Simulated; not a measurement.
Base system: CuI in the zinc blende structure (space group F-43m, No. 216; a = 6.078 Å).

Structures relaxed with PBE, no spin-orbit coupling, earlier PAW set.

Base:

Simulated powder pattern, Cu Kα1, λ = 1.54056 Å (kinematic, ideal powder, no thermal factors, no anomalous dispersion; the 8 strongest lines at most, above 2 %, up to 2θ = 90°):

```json
[
 {"2θ (°)": "25.36", "I/Imax (%)": "100", "hkl": "(111)"},
 {"2θ (°)": "29.37", "I/Imax (%)": "7.8", "hkl": "(200)"},
 {"2θ (°)": "42.01", "I/Imax (%)": "71", "hkl": "(220)"},
 {"2θ (°)": "49.71", "I/Imax (%)": "46", "hkl": "(311)"},
 {"2θ (°)": "60.92", "I/Imax (%)": "11", "hkl": "(400)"},
 {"2θ (°)": "67.07", "I/Imax (%)": "18", "hkl": "(331)"},
 {"2θ (°)": "76.76", "I/Imax (%)": "23", "hkl": "(422)"},
 {"2θ (°)": "82.38", "I/Imax (%)": "14", "hkl": "(333)"}
]
```

Perturbation: Cl replaces 75.0 % of the I, ordered in a cell of 8 atoms (starting symmetry Pmm2) and fully relaxed.

Starting cell:

```yaml
crystal:
  lattice:
    - [0.00000, -2.80073, -2.80073]
    - [-5.60146, 0.00000, 0.00000]
    - [0.00000, 5.60146, -5.60146]
  atoms:
    - { symbol: Cl, position: [0.50000, 0.25000, 0.00000] }
    - { symbol: I, position: [0.00000, 0.75000, 0.75000] }
    - { symbol: Cl, position: [0.50000, 0.25000, 0.50000] }
    - { symbol: Cl, position: [0.00000, 0.75000, 0.25000] }
    - { symbol: Cu, position: [0.00000, 0.00000, 0.00000] }
    - { symbol: Cu, position: [0.50000, 0.50000, 0.75000] }
    - { symbol: Cu, position: [0.00000, 0.00000, 0.50000] }
    - { symbol: Cu, position: [0.50000, 0.50000, 0.25000] }
```

Task: Where do the lines fall after the change?

Result: 
Simulated powder pattern, Cu Kα1, λ = 1.54056 Å (kinematic, ideal powder, no thermal factors, no anomalous dispersion; the 8 strongest lines at most, above 2 %, up to 2θ = 90°):

| 2θ (°) | d (Å) | I/Imax (%) | hkl |
|---|---|---|---|
| 27.57 | 3.233 | 99 | (101) |
| 27.65 | 3.223 | 100 | (021) |
| 29.82 | 2.994 | 17 | (111) |
| 45.47 | 1.993 | 24 | (200) |
| 45.70 | 1.984 | 23 | (040) |
| 46.01 | 1.971 | 86 | (122) |
| 54.05 | 1.695 | 28 | (221) |
| 54.20 | 1.691 | 26 | (141) |

The indices refer to each structure's own conventional cell; one index is shown for lines that coincide. The space group is now Pmm2 (No. 25).

These are small ordered cells, not random alloys; other orderings at the same x differ. Stability against distortions was not tested. No Hubbard U is applied. All final runs are without spin polarisation.
